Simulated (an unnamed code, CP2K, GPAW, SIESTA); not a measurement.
# Si (P1, 4 atoms in the cell) computed with different codes at matched settings

Band-structure calculation.

```
Si
1.0
    3.83132     0.00000     0.00000
   -1.91566     3.31802     0.00000
    0.00000     0.00000     6.33262
Si
4
Direct
  0.32960   0.66628   0.06911
  0.66692   0.32876   0.93630
  0.65714   0.32969   0.56058
  0.34633   0.67527   0.43400
```

Shared settings, as the unnamed code writes them: kpoints.mp_grid.grid = 7 7 4; scf.occupations.method = fermi_dirac; scf.occupations.width = 0.01 eV. Potentials and cutoffs stand in the table.

| code | model | gap along the path (eV) | smallest direct gap (eV) | cutoff |
|---|---|---|---|---|
| GPAW | LDA (Perdew-Wang 92), GPAW PAW datasets LDA (gpaw-data 1.0.1) | 0.05 | 0.72 | 600 eV |
| SIESTA | LDA PW92, numerical atomic orbitals DZP, PseudoDojo LDA standard norm-conserving potentials (rewritten from UPF to PSML) | 0.07 | 0.73 | grid 350 Ry |
| CP2K | LDA (Pade form), GPW, DZVP-MOLOPT-SR-GTH basis, GTH-PADE potentials (GTH_POTENTIALS) | 0.13 | 0.78 | grid 400 Ry |
| unnamed code | LDA (PW92), default PAW files made with PBE | 0.05 | 0.72 | default |

The spread over the programs that give each value: gap along the path within 0.08 eV; smallest direct gap within 0.06 eV.

SIESTA and CP2K use small atom-centred bases, whose incompleteness enters pressures, forces and empty levels differently from a plane-wave cutoff.

The starting cell comes from a database of computed structures (which also holds hypothetical and non-ambient phases and stackings), without a prior relaxation at this level. Its atoms were displaced at random from the sites of space group no. 194.

Left out of this page: Quantum ESPRESSO (not drawn, or without a comparable value).

Keys are those of the unnamed code.
